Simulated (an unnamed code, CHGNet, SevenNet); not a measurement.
# Elastic constant C44 of tetragonal perovskite PbTiO3: levels of theory against measurement

Reference value: 69 GPa (measured, room temperature, not corrected to a static lattice; as tabulated in arXiv:0803.1729).

```tsv
level (code)	value (GPa)	cell (Å³/atom)
CHGNet 0.3.0 (CHGNet)	___	14.49
SevenNet-0 (SevenNet)	28.2	14.26
LDA (unnamed code)	61.7	12.05
PBE (unnamed code)	32.7	14.10
PBEsol (unnamed code)	54.5	12.71
r²SCAN (unnamed code)	___	13.25
HSE06 (unnamed code)	43.0	13.59
```

**Question.** Complete the blanks.

**Answer.** 
- CHGNet 0.3.0 (CHGNet), value (GPa): 23.9
- r²SCAN (unnamed code), value (GPa): 51.2

Differences against the reference: CHGNet 0.3.0 -65 %, SevenNet-0 -59 %, LDA -10.6 %, PBE -53 %, PBEsol -21 %, r²SCAN -26 %, HSE06 -38 %.

Of these levels LDA (-10.6 %) comes nearest. CHGNet 0.3.0 (-65 %) lies farthest from it. All 7 levels lie below the reference. All levels keep the same tetragonal phase (P4mm), but the three softest, CHGNet 0.3.0, SevenNet-0 and PBE, also have the largest cells, strongly stretched along c: PBE gives a = 3.84 and c = 4.78 Å, LDA 3.85 and 4.05 Å. PBE is known to exaggerate this tetragonal distortion.

The measured value isn't corrected to a static lattice, so vibrations enter the comparison. A static lattice is as a rule stiffer than a warm one, by over a tenth in soft solids.  Density-functional levels without +SOC have no spin–orbit coupling. Each level is taken at its own relaxed cell. Cutoffs differ between the levels. The unnamed code's density-functional and Hartree–Fock values are scalar-relativistic unless marked +SOC, with PAW data made under PBE.

Machine-learned potentials (CHGNet 0.3.0, SevenNet-0) are trained on DFT data, which may include these solids.

Differences are worked out from the printed values.
